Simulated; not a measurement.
The starting structures come from a database of crystals and need not be the phases stable at ambient conditions.

 Where the default PAW files enter, the runs use the earlier of the program's two default sets.

## Evanescent states of Sr$_{2}$CaWO$_{6}$ (I4/m, not sure to be the ambient phase, 10 atoms a cell, 14.4 Å³ an atom, -8 GPa at this level) along the normal of (110)

The numbers are results of PBEsol (plane waves, PAW), not measurements.

The gap is the functional's own. No spin-orbit coupling. Mid-gap values are interpolated on the energy grid.

Energies count from the valence-band top; κ is the least over a 6×6 mesh across the current.

| E (eV) | κ (1/Å) | where |
|---|---|---|
| 0.07 | 0.163 | Γ |
| 0.23 | 0.198 | Γ |
| 0.38 | 0.225 | Γ |
| 0.53 | 0.246 | Γ |
| 0.68 | [?] | Γ |
| 0.82 | [?] | Γ |
| 0.97 | [?] | Γ |
| 1.12 | [?] | Γ |
| 1.27 | [?] | Γ |
| 1.43 | [?] | Γ |
| 1.57 | [?] | Γ |
| 1.73 | [?] | off Γ |
| 1.88 | [?] | off Γ |
| 2.02 | [?] | off Γ |
| 2.17 | [?] | off Γ |
| 2.33 | 0.284 | off Γ |
| 2.48 | 0.264 | off Γ |
| 2.62 | 0.219 | off Γ |
| 2.77 | 0.151 | off Γ |

Task: What belongs in the gaps?

Result: 
- 0.68, κ (1/Å): 0.263
- 0.82, κ (1/Å): 0.277
- 0.97, κ (1/Å): 0.290
- 1.12, κ (1/Å): 0.300
- 1.27, κ (1/Å): 0.308
- 1.43, κ (1/Å): 0.315
- 1.57, κ (1/Å): 0.319
- 1.73, κ (1/Å): 0.319
- 1.88, κ (1/Å): 0.315
- 2.02, κ (1/Å): 0.308
- 2.17, κ (1/Å): 0.298
